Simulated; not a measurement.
```
In2O3
1.0
    3.41300     0.00014    -0.00011
   -1.70634     2.95573     0.00007
   -0.00026     0.00004     5.98691
In O
2 3
Direct
  0.00003   0.99999   0.77921
  0.66663   0.33334   0.25413
  0.00000   0.00000   0.36473
  0.66666   0.33333   0.66861
  0.33333   0.66667   0.01667
```

These are r2SCAN, rigid bands (plane waves, PAW, scalar-relativistic) values and carry that method's errors. Condition of this run: functional r2SCAN on the same cell. Cell: cell and atoms relaxed with PBEsol+d3bj.

Q: Predict the electron conductivity mass (n e² τ/σ) at 300 K and a low doping of 10¹⁶ electrons per cm³, by direction if it differs.

A: 0.189 (x), 0.189 (y), 0.168 (z) mₑ.

Q: And the band gap?

A: 1.38 eV at this level; semilocal functionals usually fall short of the measured gap.

Rigid bands, one relaxation time for all states, no polarons. Spin-orbit coupling is left out; where it splits the top of the valence band it changes the hole mass and lowers the gap. Geometry: cell and atoms relaxed with PBEsol+D3(BJ).

In2O3 (P-3m1) is not the form stable at room temperature and pressure; it is a hypothetical crystal, made by putting In and O on the sites of a known structure type. In r2SCAN the PBEsol+D3(BJ) cell is under a pressure of about 3 GPa, so it is somewhat small for this functional.
